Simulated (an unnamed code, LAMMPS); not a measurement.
Crystalline Si, 1000 atoms, one frame of classical dynamics at 1400 K, cell scaled from the potential's lattice parameter to the PBE one and held. Cell 27.35 × 27.35 × 27.35 Å, Si1000, 1000 atoms. Prepared with LAMMPS with modified Tersoff potential of Kumagai et al. (Si.tersoff.mod): 30 ps at 1400 K at fixed volume, last frame. 

Basis: localised support functions (accuracy medium) on a full density matrix. k-points: zone centre alone; occupations: Fermi-Dirac, 0.12 eV; spin polarisation not allowed. Scalar-relativistic, no spin-orbit coupling.

What energy, gap and bonding does PBE, support functions at accuracy medium on the grid of 420 eV run with the unnamed code give?


* **energy of this one frame (with the electrons' smearing term) over the static perfect crystal, per atom**: 0.153 eV/atom
* **electronic character of the cell**: no gap resolved at this smearing
* **coordination (neighbours within 2.731 Å)**: 1.6 % 3-fold, 98.4 % 4-fold
* **Si-Si bonds, mean ± spread**: 2.383 ± 0.105 Å
* **bond angles, mean ± spread**: 109.2° ± 6.9°
* **pressure (static part)**: 0.51 GPa
